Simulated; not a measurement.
Cs$_{2}$O (R-3m), the program with PBEsol, rigid bands: band gap 0.93 eV, N_c = 5.94e18 cm⁻³ and N_v = 4.95e20 cm⁻³ at 300 K, conductivity masses along x (a = (2.06, 1.19, 6.93) Å; b = (-2.06, 1.19, 6.93) Å; c = (0.00, -2.37, 6.93) Å) of 0.362 mₑ (electrons) and 3.80 mₑ (holes). Take k_BT = 0.02585 eV.

**Question.** What thermal injection velocity √(2k_BT/πm) limits a ballistic channel along the direction named?

**Answer.** 8.94e6 cm/s for electrons and 2.76e6 cm/s for holes, a ratio of √(m_h/m_e) = 3.24, for dilute carriers.

**Question.** A film of it is 8 nm thick, with its normal along the direction named. Estimate the confinement energies in an infinite well.

**Answer.** ħ²π²/(2m t²) = 0.376 eV·nm²/(m/mₑ × t²) gives 16.2 meV for electrons and 1.55 meV for holes, so the gap would widen to about 0.95 eV. Finite barriers and nonparabolic bands lower this, and with several valleys or bands the heaviest mass along the normal sets the lowest level, not this average.

**Question.** What built-in voltage has an abrupt junction with N_A = 1e16 and N_D = 1e17 cm⁻³, all dopants ionised?

**Answer.** V_bi = E_g/e − (k_BT/e) ln(N_c N_v/(N_A N_D)) = 0.93 − 0.02585 × 14.89, or roughly 0.5 V. It follows the computed gap one for one.

Rigid, parabolic bands with the computed gap; masses take one relaxation time for all states. Spin-orbit coupling is left out; where it splits the top of the valence band, N_v and the p-type Seebeck coefficient come out somewhat high without it.

Formula and space group known from diffraction (Crystallography Open Database), not checked to be the room-temperature form: Cs2O (R-3m).
